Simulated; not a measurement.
```
CELL_PARAMETERS angstrom
      4.37775     0.00000     0.00000
      0.00000     4.37775     0.00000
      0.00000     0.00000    39.50209
ATOMIC_POSITIONS crystal
  Al 0.00000 0.00000 0.00293
  As 0.50000 0.00000 0.03616
  Al 0.50000 0.50000 0.06935
  As 0.00000 0.50000 0.10260
  Al 0.00000 0.00000 0.13579
  As 0.50000 0.00000 0.16900
  Al 0.50000 0.50000 0.20220
  As 0.00000 0.50000 0.23541
  Al 0.00000 0.00000 0.26862
  As 0.50000 0.00000 0.30182
  Al 0.50000 0.50000 0.33504
  As 0.00000 0.50000 0.36823
  Al 0.00000 0.00000 0.40147
  As 0.50000 0.00000 0.43467
  Al 0.50000 0.50000 0.46789
  As 0.00000 0.50000 0.50058
  In 0.00000 0.00000 0.54002
  As 0.50000 0.00000 0.57905
  In 0.50000 0.50000 0.61814
  As 0.00000 0.50000 0.65721
  In 0.00000 0.00000 0.69631
  As 0.50000 0.00000 0.73541
  In 0.50000 0.50000 0.77451
  As 0.00000 0.50000 0.81361
  In 0.00000 0.00000 0.85269
  As 0.50000 0.00000 0.89177
  In 0.50000 0.50000 0.93080
  As 0.00000 0.50000 0.97025
```

These are PBE (plane waves to 420 eV, PAW) values and carry that method's errors. No spin–orbit coupling; PBE gaps are too small against experiment. Its k-point mesh 7×7×1, Fermi–Dirac width 0.01 eV.

Problem. This cell holds two materials in layers. Name them, and give its gap.

Solution. A (001) superlattice of 8 double layers of AlAs and 6 of InAs (both in the zinc blende type), in-plane lattice that of InAs; the cell holds Al8As14In6.
```
Item                                                                                     Value
-----------------------------------------------------------------------  ---------------------
strain of bulk AlAs held on this lattice, in plane and along the normal  +8.07 %, then -8.38 %
PBE gap of the superlattice over the mesh and listed points off it                     0.12 eV
```
